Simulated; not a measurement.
A structure of TiS2 on TiS2 (TiS2 octahedral (1T); facing S atop S, which symmetry holds and which is mostly a maximum against sliding) off equilibrium:

```yaml
crystal:
  lattice:
    - [3.37198, 0.00000, 0.00000]
    - [-1.68599, 2.92022, 0.00000]
    - [0.00000, 0.00000, 27.02000]
  atoms:
    - { symbol: S, position: [0.66667, 0.33333, 0.33309] }
    - { symbol: Ti, position: [0.00000, 0.00000, 0.38601] }
    - { symbol: S, position: [0.33333, 0.66667, 0.43893] }
    - { symbol: S, position: [0.33333, 0.66667, 0.56107] }
    - { symbol: Ti, position: [0.00000, 0.00000, 0.61399] }
    - { symbol: S, position: [0.66667, 0.33333, 0.66691] }
```

Computed with PBE+D3(BJ) (plane waves to 420 eV, PAW). Spin–orbit coupling is left out; the runs are not spin-polarised. Its k-point mesh 15×15×1, Fermi–Dirac width 0.05 eV. A dipole correction is on.

**Question.** What forces act on the atoms (eV/Å, in the order given)?

**Answer.** 
```
atom     Fx     Fy      Fz
----  -----  -----  ------
S1    0.000  0.000  -0.013
Ti2   0.000  0.000   0.099
S3    0.000  0.000  -0.071
S4    0.000  0.000   0.071
Ti5   0.000  0.000  -0.099
S6    0.000  0.000   0.013
```
